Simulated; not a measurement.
Response to strain in BP

Consider BP in the zinc blende structure (space group F-43m, No. 216).

```xyz
2
Lattice="0.0000 2.2683 2.2683 2.2683 0.0000 2.2683 2.2683 2.2683 0.0000" Properties=species:S:1:pos:R:3 pbc="T T T"
B      0.0000     0.0000     0.0000
P      1.1341     1.1341     1.1341
```

Strains are applied to the cell and any free atomic positions relax.

All numbers come from Kohn–Sham DFT with the r2SCAN functional, run with PAW and 500 eV plane waves, spin-orbit coupling left out.

Candidates:
(a) isotropic strain +1.50 %
(b) isotropic strain +2.50 %
(c) isotropic strain +2.00 %

Notes on the quantities. energy relative to the base: free energy F.

Question: Order them by energy relative to the base, highest first.

Answer: (b) isotropic strain +2.50 % (+32 meV/atom), (c) isotropic strain +2.00 % (+21 meV/atom), (a) isotropic strain +1.50 % (+12 meV/atom)

No phonon test of stability was made.
